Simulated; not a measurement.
Consider the surface energy of the W(110) slab, the mean of its two faces. Reaction: 9 W (bcc) → cell A.

A: a slab of W (bcc, Im-3m) cut along (110), 9 atoms, oblique cell of 3.18 × 2.76 Å (7.2 Å²), symmetry Cmmm within 0.02 Å, 17.9 Å thick under 16 Å of vacuum, in-plane vectors held at the crystal's; planes from bottom to top: W × 9; all atoms within 0.5 Å of the crystal's sites, in a cell too small to show a reconstruction; spin state with PBE: run without spin.

The program with PAW potentials; structures come from PBE relaxations, nuclei static, no net charge. The program runs with its default PAW set. Other levels take these structures. The lattices are those relaxed with PBE, so at other levels the solids can be strained, which adds to the spread. No value holds a dispersion term: those computed with PBE (D3(BJ)) and r2SCAN (D4) are taken off, and RPBE was run without one. The runs are scalar-relativistic, without spin-orbit coupling.

Measured surface energy, not of this face alone: 3.27 J/m² (averaged over many facets (from liquid surface tension); sources disagree; as tabulated in arXiv:1904.00263). It is no value for one ideal face, so it sets the scale and ranks no level.

### Question
What do the levels (PBE, RPBE, r2SCAN) give beside the measured value?

### Answer
```
Functional  computed (J/m²)  computed less measured
----------  ---------------  ----------------------
PBE                    3.26                   -0.01
RPBE                   3.09                   -0.18
r2SCAN                 3.55                    0.28
```

The levels shown span 0.46 J/m², from RPBE (3.09) to r2SCAN (3.55).
